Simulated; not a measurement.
A computed series for Cs2AgBiBr6: response to strain

The parent structure is Cs₂AgBiBr₆ (space group Fm-3m, No. 225; a = 11.1874 Å). Axes: x, y, z lie along the cube axes.

Strains are applied to the cell and any free atomic positions relax; under biaxial strain the out-of-plane vector relaxes too.

Method: PBEsol, without spin-orbit coupling.

```json
[
 {"biaxial strain, plane normal [001], relaxed out of plane (%)": "-3", "band gap (eV)": "0.88"},
 {"biaxial strain, plane normal [001], relaxed out of plane (%)": "-2.25", "band gap (eV)": "0.93"},
 {"biaxial strain, plane normal [001], relaxed out of plane (%)": "-1.5", "band gap (eV)": "?"},
 {"biaxial strain, plane normal [001], relaxed out of plane (%)": "-0.75", "band gap (eV)": "1.04"},
 {"biaxial strain, plane normal [001], relaxed out of plane (%)": "0", "band gap (eV)": "1.10"}
]
```

Task: Fit E_g = E₀ + Dε (ε in %) to the rows shown and predict the withheld row.

Result: Least squares on the printed values gives E₀ = 1.10 eV, D = 73.3 meV per % of strain (largest residual 0.00 eV); this predicts 0.99 eV, and the run gives 0.99 eV, in agreement.

With Bi present, leaving out spin-orbit coupling can change the band edges. Whether these cells are dynamically stable was not tested.
